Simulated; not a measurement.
Starting structure for a constructed model of the (111)A surface of zinc-blende GaP, from a spin-polarised start, Ga-terminated, 2x2 P adatom at T1 (bottom of the slab: 3 H on 4 bottom sites).

```
CELL_PARAMETERS angstrom
      7.78845     0.00000     0.00000
     -3.89423     6.74500     0.00000
      0.00000     0.00000    30.50000
ATOMIC_POSITIONS crystal
  P  0.00000 0.00000 0.31502
  P  0.50000 0.00000 0.31502
  P  0.00000 0.50000 0.31502
  P  0.50000 0.50000 0.31502
  Ga 0.33333 0.16667 0.34108
  Ga 0.83333 0.16667 0.34108
  Ga 0.33333 0.66667 0.34108
  Ga 0.83333 0.66667 0.34108
  P  0.33333 0.16667 0.41927
  P  0.83333 0.16667 0.41927
  P  0.33333 0.66667 0.41927
  P  0.83333 0.66667 0.41927
  Ga 0.16667 0.33333 0.44533
  Ga 0.66667 0.33333 0.44533
  Ga 0.16667 0.83333 0.44533
  Ga 0.66667 0.83333 0.44533
  P  0.16667 0.33333 0.52352
  P  0.66667 0.33333 0.52352
  P  0.16667 0.83333 0.52352
  P  0.66667 0.83333 0.52352
  Ga 0.00000 0.00000 0.54958
  Ga 0.50000 0.00000 0.54958
  Ga 0.00000 0.50000 0.54958
  Ga 0.50000 0.50000 0.54958
  P  0.00000 0.00000 0.62777
  P  0.50000 0.00000 0.62777
  P  0.00000 0.50000 0.62777
  P  0.50000 0.50000 0.62777
  Ga 0.33333 0.16667 0.65383
  Ga 0.83333 0.16667 0.65383
  Ga 0.33333 0.66667 0.65383
  Ga 0.83333 0.66667 0.65383
  H  0.00000 0.00000 0.26781
  H  0.50000 0.00000 0.26781
  H  0.00000 0.50000 0.26781
  P  0.33333 0.16667 0.73219
```

Computed with PBE (plane waves to 420 eV, PAW).

Slab: 36 atoms, 14.2 Å thick at the start with caps and adatoms; k 3x3x1, smearing 0.025 eV, dipole-corrected; 8 atoms held, the rest relaxed; held to the start's symmetry, so lower structures may exist; spin-polarised from one start with parallel moments (other orders not tried), no spin-orbit, no U. Held atoms (counted from 1): 9, 10, 11, 12, 13, 14, 15, 16.

Question: Which atoms move most when this structure relaxes, how far, and what energy is gained?

Answer: the energy falls by 2.97 eV; 2 Ga–P bonds formed. The run ends with a moment of 0.0 μB a cell. It is one candidate, not shown to be the stable structure of the face. Moves over a fifth of the largest (Å, atoms counted from 1):

```tsv
atom	Δx	Δy	Δz
P36	0.00	-2.24	-0.66
Ga30	0.00	0.01	-0.68
P28	0.00	0.00	0.52
```

Path of the relaxation:

```json
[
 {"step": "1", "E − E_final (eV)": "2.969"},
 {"step": "4", "E − E_final (eV)": "2.374"},
 {"step": "7", "E − E_final (eV)": "2.189"},
 {"step": "10", "E − E_final (eV)": "2.115"},
 {"step": "13", "E − E_final (eV)": "1.704"},
 {"step": "16", "E − E_final (eV)": "0.636"},
 {"step": "19", "E − E_final (eV)": "0.028"},
 {"step": "22", "E − E_final (eV)": "0.000"}
]
```
